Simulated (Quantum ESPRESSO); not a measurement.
Quantum ESPRESSO 7.5, DFT, PBE, plane waves, PseudoDojo 0.5 standard norm-conserving PBE (local tails restored to the Coulomb form): unreconstructed Si(100) slab of 11 layers, 1x1, atoms displaced (Si11), unrelaxed, 11 atoms. Basis and mesh were picked for this test and aren't claimed converged.

```
Property                                                Result
----------------------------  --------------------------------
cell                          3.84, 3.84, 22.58 Å; 90, 90, 90°
distance to the nearest atom                    2.30 to 2.35 Å
task                                                       scf
k mesh                                                   5×5×1
ecutwfc                                                  36 Ry
ecutrho                                                 144 Ry
occupations                                           smearing
smearing                                                    mv
degauss                                                0.02 Ry
conv_thr                                            1.1e-08 Ry
tprnfor                                                   true
tstress                                                  false
k-point pools (-nk)                                          8
diagonalization                                david (default)
k-points computed                                           13
bands                                                       26
electrons                                                   44
G-vectors of the density                                 65547
FFT grid                                             27×27×180
```

Settings of this run: mixing_mode = TF, mixing_beta = 0.1, mixing_ndim = 8; 8 ranks.

| SCF iteration | band solver's avg # of iterations (first pass) | estimated scf accuracy (Ry) |
|---|---|---|
| 1 | 3.0 | 0.41075627 |
| 2 | 1.0 | 0.37069938 |
| 3 | 2.0 | 0.03904387 |
| 4 | 5.7 | 0.02169781 |
| 5 | 1.1 | 0.02266469 |
| 6 | 1.0 | 0.00967528 |
| 7 | 4.4 | 0.01077422 |
| 8 | 1.2 | 0.01004253 |
| 9 | 1.1 | 0.00714375 |
| 10 | 1.0 | 0.00617900 |
| 11 | 2.0 | 0.00308830 |
| 12 | 3.3 | 0.00340235 |
| 13 | 1.2 | 0.00120795 |
| 14 | 9.2 | 0.00075680 |
| … | … | … |
| 20 | 1.0 | 0.00026260 |
| 21 | 2.2 | 0.00005124 |
| 22 | 2.0 | 0.00003826 |
| 23 | 2.0 | 0.00003058 |
| 24 | 2.1 | 0.00000407 |
| 25 | 4.0 | 0.00000272 |
| 26 | 1.4 | 0.00000204 |
| 27 | 1.0 | 0.00000151 |
| … | … | … |
| 31 | 2.0 | 0.00000030 |
| 32 | 2.4 | 0.00000016 |
| 33 | 1.0 | 0.00000014 |
| 34 | 2.0 | 0.00000005 |
| 35 | 2.8 | 0.00000006 |
| 36 | 3.8 | 0.00000006 |
| 37 | 2.4 | 0.00000003 |
| 38 | 2.2 | 8.7E-09 |

It converged after 38 SCF iterations.

### Question
Which change of one setting makes this cycle converge in far fewer steps?

### Answer
This is not unique; one that fits is mixing_beta = 0.7 (18 SCF iterations) or mixing_beta = 1 (18 SCF iterations) or mixing_beta = 0.4 (21 SCF iterations), all else kept. The other changes of this size gave: mixing_mode = plain (25); mixing_beta = 0.2 (32); mixing_mode = local-TF (33). With more settings changed, the fewest of all runs of this system: mixing_mode = local-TF, mixing_beta = 0.7 (13). The first change moves the result by: energy under 0.001 meV/atom, forces (largest component) 0.12 meV/Å. Counts are of single runs.
